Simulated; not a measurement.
Start of a relaxation of antimonene on antimonene (facing atoms over hollows or bridges; antimonene a predicted or substrate-bound sheet, here free):

```yaml
crystal:
  lattice:
    - [4.06908, 0.00000, 0.00000]
    - [-2.03454, 3.52392, 0.00000]
    - [0.00000, 0.00000, 24.63000]
  atoms:
    - { symbol: Sb, position: [0.33333, 0.66667, 0.36541] }
    - { symbol: Sb, position: [0.66667, 0.33333, 0.43199] }
    - { symbol: Sb, position: [0.00000, 0.00000, 0.56801] }
    - { symbol: Sb, position: [0.33333, 0.66667, 0.63459] }
```

The numbers are results of PBE+D3(BJ) (plane waves to 420 eV, PAW), not measurements. Spin–orbit coupling is left out. Its k-point mesh 9×9×1, Fermi–Dirac width 0.01 eV. A dipole correction is on.

Held fixed: the whole cell; free forces relaxed under 0.012 eV/Å.

Question: What does it relax into, and how much energy is released?

Answer: The energy falls by 0.100 eV, and the end has space group P-3m1, which the start had and the run cannot lower; the largest move of an atom within the cell is 0.458 Å (Sb1).

```yaml
crystal:
  lattice:
    - [4.06908, 0.00000, 0.00000]
    - [-2.03454, 3.52392, 0.00000]
    - [0.00000, 0.00000, 24.63000]
  atoms:
    - { symbol: Sb, position: [0.33333, 0.66667, 0.38400] }
    - { symbol: Sb, position: [0.66667, 0.33333, 0.45038] }
    - { symbol: Sb, position: [0.00000, 0.00000, 0.54962] }
    - { symbol: Sb, position: [0.33333, 0.66667, 0.61600] }
```
